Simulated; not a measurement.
The spacing of layers in a series of structures.

Cell A: a slab of Cu (fcc, Fm-3m) cut along (100), 5 atoms, square cell of 2.57 Å (6.6 Å²), symmetry P4/mmm, 7.2 Å thick under 16 Å of vacuum, in-plane vectors held at the crystal's; planes from bottom to top: Cu × 5; all atoms within 0.5 Å of the crystal's sites, so no reconstruction; spin state with PBE: run without spin, k-point mesh 18×18×1.
```
Cu
1.0
    2.56607     0.00000     0.00000
    0.00000     2.56607     0.00000
    0.00000     0.00000    23.25795
Cu
5
Direct
  0.00000   0.00000   0.34627
  0.50000   0.50000   0.42167
  0.00000   0.00000   0.50000
  0.50000   0.50000   0.57833
  0.00000   0.00000   0.65373
```

Cell B: a slab of Cu (fcc, Fm-3m) cut along (100), 9 atoms, square cell of 2.57 Å (6.6 Å²), symmetry P4/mmm, 14.4 Å thick under 16 Å of vacuum, in-plane vectors held at the crystal's; planes from bottom to top: Cu × 9; all atoms within 0.5 Å of the crystal's sites, so no reconstruction; spin state with PBE: run without spin, k-point mesh 18×18×1.
```yaml
crystal:
  lattice:
    - [2.56607, 0.00000, 0.00000]
    - [0.00000, 2.56607, 0.00000]
    - [0.00000, 0.00000, 30.51589]
  atoms:
    - { symbol: Cu, position: [0.00000, 0.00000, 0.26368] }
    - { symbol: Cu, position: [0.50000, 0.50000, 0.32130] }
    - { symbol: Cu, position: [0.00000, 0.00000, 0.38103] }
    - { symbol: Cu, position: [0.50000, 0.50000, 0.44054] }
    - { symbol: Cu, position: [0.00000, 0.00000, 0.50000] }
    - { symbol: Cu, position: [0.50000, 0.50000, 0.55946] }
    - { symbol: Cu, position: [0.00000, 0.00000, 0.61897] }
    - { symbol: Cu, position: [0.50000, 0.50000, 0.67870] }
    - { symbol: Cu, position: [0.00000, 0.00000, 0.73632] }
```

Plane-wave PAW calculations with the program, its PAW set soft_1. Each column's cells are at rest at that level; cells on a host keep its relaxed lattice. No structure search was made; lower ones may exist. The meshes named are those of the closing points. For stacks the gap between the facing planes of neighbouring layers, for slabs the distance of the two top planes (atoms within 0.45 Å in height make one plane), for layered crystals the repeat.

Values (Å):

```tsv
system	PBE
A	1.75 (like pair inside: 1.82)
B	1.76 (like pair inside: 1.81)
```

With PBE the value differs by no more than 0.01 Å between the cells.
